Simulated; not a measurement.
System: SiO2 (P4₁2₁2, No. 92). Method: r²SCAN+rVV10 (plane waves, PAW).

Numerical settings: plane-wave cutoff 560 eV, 8×8×6 k mesh (along the axes of the cell as run), Fermi–Dirac smearing 0.01 eV, scalar-relativistic PAW data made under PBE.

Response to compression and expansion:

Shape and atoms are relaxed at each volume.

```
V (Å³/atom)  P (GPa)  direct gap at Γ (eV)  c (Å)  a (Å)
-----------  -------  --------------------  -----  -----
12.947          0.78                 6.436  6.628  4.841
13.217          0.35                 6.392  6.689  4.870
13.487         -0.01                 6.348  6.748  4.897
13.757         -0.31                 6.305  6.805  4.925
14.026         -0.61                 6.261  6.862  4.953
```

A straight line through the gaps at Γ against ln V gives a volume deformation potential dE_g(Γ)/d ln V of -2.2 eV: the gap at Γ widens under compression.

Note: the relaxed volume (13.487 Å³/atom) lies about 4 % below that of the published cell (14.109 Å³/atom).
